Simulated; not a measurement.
A self-consistent single point of a (001) slab of Os (cut from a parent of space group no. 194; 4 atoms in the cell) with the unnamed code.

Method of the run: PBE (plane waves, PAW; the unnamed code).

```yaml
crystal:
  lattice:
    - [2.71635, 0.00000, 0.00000]
    - [-1.35817, 2.35243, 0.00000]
    - [0.00000, 0.00000, 20.44758]
  atoms:
    - { symbol: Os, position: [0.66667, 0.33333, 0.34234] }
    - { symbol: Os, position: [0.33333, 0.66667, 0.44745] }
    - { symbol: Os, position: [0.66667, 0.33333, 0.55255] }
    - { symbol: Os, position: [0.33333, 0.66667, 0.65766] }
```

Reference input (self-consistent single point, DFT, PBE, plane waves, default PAW files): basis.ecutwfc = 30.9 Ry; kpoints.mp_grid.grid = 13 13 1; hamiltonian.xc = pbe; hamiltonian.pseudopotentials = {kind: paw} (the program's default PAW files); scf.occupations.method = fermi_dirac; scf.occupations.width = 0.0073 Ry. This run's input differs from it in these lines:

Unnamed-code input:
```diff
@@ -11,3 +11,3 @@
 basis:
-  ecutwfc: 30.9 Ry
+  ecutwfc: 46.3 Ry
 kpoints:
```

Output, abridged:

```
SCF iter   1: F=—  HF=-45535.825478 eV  |F-HF|=—  |Δ(HF+E_count)|=         —  Δρ=6.97e-3  dr2=1.80e-1  ethr=1.77e-3  ⟨swp⟩=8.1  Hψ=4008  notcnv=0
all-band conjugate gradients solve this SCF's bands
preconditioner: auto → LDOS
SCF iter   2: F=—  HF=-45535.832897 eV  |F-HF|=—  |Δ(HF+E_count)|=   7.42e-3  Δρ=2.68e-3  dr2=3.10e-2  ethr=2.81e-4  ⟨swp⟩=2.1  Hψ=1457  notcnv=0
SCF iter   3: F=—  HF=-45535.828883 eV  |F-HF|=—  |Δ(HF+E_count)|=   4.01e-3  Δρ=1.28e-3  dr2=7.70e-3  ethr=4.84e-5  ⟨swp⟩=2.5  Hψ=1474  notcnv=0
SCF iter   4: F=—  HF=-45535.827309 eV  |F-HF|=—  |Δ(HF+E_count)|=   1.57e-3  Δρ=2.60e-4  dr2=1.49e-4  ethr=1.20e-5  ⟨swp⟩=2.3  Hψ=1226  notcnv=0
SCF iter   5: F=—  HF=-45535.827298 eV  |F-HF|=—  |Δ(HF+E_count)|=   1.12e-5  Δρ=7.46e-5  dr2=5.47e-6  ethr=2.33e-7  ⟨swp⟩=3.3  Hψ=1683  notcnv=0
SCF iter   6: F=—  HF=-45535.827184 eV  |F-HF|=—  |Δ(HF+E_count)|=   1.14e-4  Δρ=1.72e-5  dr2=5.59e-7  ethr=8.55e-9  ⟨swp⟩=3.2  Hψ=1557  notcnv=0
SCF iter   7: F=-45535.827185 eV  HF=-45535.827185 eV  |F-HF|=5.12e-8  |Δ(HF+E_count)|=   6.17e-7  Δρ=5.09e-6  dr2=2.58e-8  ethr=1.56e-10  ⟨swp⟩=9.4  Hψ=4099  notcnv=0
SCF 1 converged in 7 iterations: F = -45535.827185 eV  dr2 = 2.58e-8
Free energy (F): -45535.827185 eV
Internal energy: -45535.717718 eV  (E = F + TS)
E sigma→0 (E₀):  -45535.772451 eV
Entropy (-TS):   -0.109467 eV (-27.367 meV/atom)
Fermi energy:    8.093015 eV
--- Forces (eV/Å), atoms counted from 1 ---
  atom   1  Os     0.00000000     0.00000000     0.23405785
  atom   2  Os    -0.00000000    -0.00000000    -0.70107387
  atom   3  Os    -0.00000000     0.00000000     0.70107387
  atom   4  Os    -0.00000000    -0.00000000    -0.23405785
--- Stress (GPa, compression-positive) ---
       -0.473434       0.000000       0.000000
        0.000000      -0.473434      -0.000000
        0.000000      -0.000000      -0.002143
  P = ⅓ Tr σ = -0.3163 GPa (-3.163 kbar)
  The stress holds the Pulay correction. Without it, at fixed plane waves, as pw.x and ABINIT print it: P = -0.3182 GPa
```

The run converged in 7 iterations. Against the reference run the free energy falls by 2.7 meV/atom and the largest force stays at 0.701 eV/Å.

The starting cell has typed, rounded lattice constants, without a prior relaxation at this level. The slab is cut from that crystal, and its faces are unrelaxed. Its lattice was rescaled by up to half a per cent. Spin-orbit coupling is off. Spin polarisation is off.
